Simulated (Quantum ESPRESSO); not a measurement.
Input and output of a self-consistent single point for InN (P6_3mc, 4 atoms in the cell) (Quantum ESPRESSO).

Method of the run: PBE, GBRV 1.5 ultrasoft (PBE) pseudopotentials (plane waves; Quantum ESPRESSO 7.5).

The change in words: lattice scaled by 0.97. Reference geometry:
```
CELL_PARAMETERS angstrom
      3.50482     0.00000     0.00000
     -1.75241     3.03526     0.00000
      0.00000     0.00000     5.65861
ATOMIC_POSITIONS crystal
  In 0.66667 0.33333 0.50048
  In 0.33333 0.66667 0.00048
  N  0.66667 0.33333 0.87952
  N  0.33333 0.66667 0.37952
```

Reference input (self-consistent single point, DFT, PBE, plane waves, GBRV 1.5 ultrasoft (PBE) pseudopotentials): ecutwfc = 40 Ry; ecutrho = 200 Ry; occupations = smearing; smearing = gaussian; degauss = 0.0147 Ry; potentials = {In: in_pbe_v1.4.uspp.F.UPF, N: n_pbe_v1.2.uspp.F.UPF}; K_POINTS = automatic 11 11 6 0 0 0; conv_thr = 1e-10 Ry; mixing_beta = 0.7. This run's input differs from it in these lines:

```diff
@@ -11,4 +11,4 @@
     ibrav = 4
-    A = 3.50481668
-    C = 5.65861000
+    A = 3.39967182
+    C = 5.48885200
     nat = 4
```

Output (repeated stretches shortened):

```
     Self-consistent Calculation

     iteration #  1     ecut=    40.00 Ry     beta= 0.70

---- Real-time Memory Report at c_bands before calling an iterative solver
           100 MiB given to the printing process from OS
            55 MiB allocation reported by mallinfo(arena+hblkhd)
------------------

     total energy              =    -304.95783104 Ry
     estimated scf accuracy    <       4.45827491 Ry

     iteration #  2     ecut=    40.00 Ry     beta= 0.70

---- Real-time Memory Report at c_bands before calling an iterative solver
           144 MiB given to the printing process from OS
   [... lines left out ...]

---- Real-time Memory Report at c_bands before calling an iterative solver
           148 MiB given to the printing process from OS
            74 MiB allocation reported by mallinfo(arena+hblkhd)
------------------

     total energy              =    -307.15912938 Ry
     estimated scf accuracy    <          1.1E-10 Ry

     iteration # 10     ecut=    40.00 Ry     beta= 0.70

---- Real-time Memory Report at c_bands before calling an iterative solver
           148 MiB given to the printing process from OS
            74 MiB allocation reported by mallinfo(arena+hblkhd)
------------------
     End of self-consistent calculation

     the Fermi energy is    11.7053 ev

!    total energy              =    -307.15912938 Ry
     estimated scf accuracy    <          1.6E-11 Ry
     smearing contrib. (-TS)   =      -0.00005514 Ry
     internal energy E=F+TS    =    -307.15907423 Ry

     convergence has been achieved in  10 iterations

     Forces acting on atoms (cartesian axes, Ry/au):

     atom    1 type  1   force =     0.00000000    0.00000000   -0.00016025
     atom    2 type  1   force =    -0.00000000   -0.00000000   -0.00016025
     atom    3 type  2   force =     0.00000000    0.00000000    0.00016025
     atom    4 type  2   force =     0.00000000    0.00000000    0.00016025

     Total force =     0.000320     Total SCF correction =     0.000001

          total   stress  (Ry/bohr**3)                   (kbar)     P=      253.56
   0.00173579  -0.00000000   0.00000000          255.34       -0.00        0.00
  -0.00000000   0.00173579   0.00000000           -0.00      255.34        0.00
   0.00000000   0.00000000   0.00169935            0.00        0.00      249.98

   JOB DONE.
```

The run converged in 10 iterations. Against the reference run the free energy rises by 139 meV/atom, the pressure goes from 7.62 to 25.36 GPa and the largest force hardly changes (0.002 to 0.004 eV/Å).

The starting cell comes from a database of computed structures (which also holds hypothetical and non-ambient phases and stackings), without a prior relaxation at this level. Its lattice was rescaled by a random factor within 2.5 % of one. For this run, on top of that: lattice scaled by 0.97. The run gives no clean gap (levels at the Fermi energy touch, overlap or are partly filled at this smearing), which alone does not show that the compound is a metal.

Cost on one core of a shared machine: roughly 30 s.
